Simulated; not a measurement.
# BaMg₂P₂ (P-3m1, No. 164, 5 atoms in the cell; start mp-8278)

Level of theory: PBE0 (PAW).

Run with plane-wave cutoff 460 eV, 6×6×4 k mesh (along the axes of the cell as run), Fermi–Dirac smearing 0.01 eV, scalar-relativistic PAW data made under PBE.

Cell (relaxed with PBEsol):

Space group P-3m1 (No. 164); a = b = 4.342 Å, c = 7.501 Å, α = β = 90.00°, γ = 120.00°

| atom | site | symmetry | x | y | z |
|---|---|---|---|---|---|
| Ba | 1a | -3m. | 0.0000 | 0.0000 | 0.0000 |
| Mg | 2d | 3m. | 0.6667 | 0.3333 | 0.3760 |
| P | 2d | 3m. | 0.3333 | 0.6667 | 0.2735 |

* **band gap**: 2.47 eV (on the SCF k mesh)
* **smallest direct gap on the k points sampled**: 3.19 eV
* **direct gap at Γ**: 3.47 eV

Note: cell and atoms aren't relaxed at this level (largest force component 0.15 eV/Å, pressure 1.0 GPa).

Spin–orbit coupling is not included.

The computed numbers hold no vibrational or temperature effects.

It cost very roughly 2.5 core-minutes of CPU time.

A start named mp-… is a Materials Project structure, which need not be a measured phase.
